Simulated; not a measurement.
A bare Ag wire along [110], 9 atoms a period, stretched and compressed along its axis from its relaxed period of 2.827 Å, atoms relaxed at each length.

Method: PBE (plane waves to 420 eV, PAW). Mesh 1×1×22. No spin polarisation. Periodic along z alone, with about 11 Å of vacuum beside it. An idealised model, cut from the bulk lattice. Symmetry and one short period hold its shape; lower forms weren't sought. Values not marked SOC lack spin–orbit coupling. Buckling under compression is shut out by symmetry and the short period. Energies are free energies at a Fermi–Dirac width of 0.05 eV, from the unstrained cell.

```
strain (%)  energy (meV a period)  axial force (nN)
----------  ---------------------  ----------------
-3.0                          [?]               [?]
-1.5                          +18             -1.43
0.0                             0             +0.01
+1.5                          [?]               [?]
+3.0                          +62             +2.14
+6.0                         +193             +2.67
```

Problem. Complete the blanks.

Solution. 
- -3.0, energy (meV a period): +78
- -3.0, axial force (nN): -3.26
- +1.5, energy (meV a period): +17
- +1.5, axial force (nN): +1.22
